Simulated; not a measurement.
**LiCl: response to strain**

Consider LiCl in the rock salt structure (space group Fm-3m, No. 225; a = 5.1504 Å).

Strains are applied to the cell and any free atomic positions relax.

All numbers come from PBE/PAW, no SOC.

| variant | electron mass | band gap | volume per atom |
|---|---|---|---|
| base | 0.47 mₑ (at Γ) | 6.26 eV | 17.08 Å³ |
| isotropic strain −3.00 % | 0.48 mₑ (at Γ) | 6.81 eV | 15.59 Å³ |
| isotropic strain −2.50 % | 0.47 mₑ (at Γ) | 6.71 eV | 15.83 Å³ |
| isotropic strain −2.00 % | 0.47 mₑ (at Γ) | 6.61 eV | 16.07 Å³ |
| isotropic strain −1.00 % | 0.47 mₑ (at Γ) | 6.43 eV | 16.57 Å³ |
| isotropic strain −0.50 % | 0.47 mₑ (at Γ) | 6.34 eV | 16.82 Å³ |
| isotropic strain +0.50 % | 0.47 mₑ (at Γ) | 6.17 eV | 17.34 Å³ |
| isotropic strain +1.00 % | 0.47 mₑ (at Γ) | 6.09 eV | 17.60 Å³ |
| isotropic strain +2.50 % | 0.46 mₑ (at Γ) | 5.86 eV | 18.39 Å³ |
| isotropic strain +3.00 % | 0.46 mₑ (at Γ) | 5.79 eV | 18.66 Å³ |

Masses are band curvatures over ±0.01 Å⁻¹ around the edge. Whether these cells are dynamically stable was not tested.
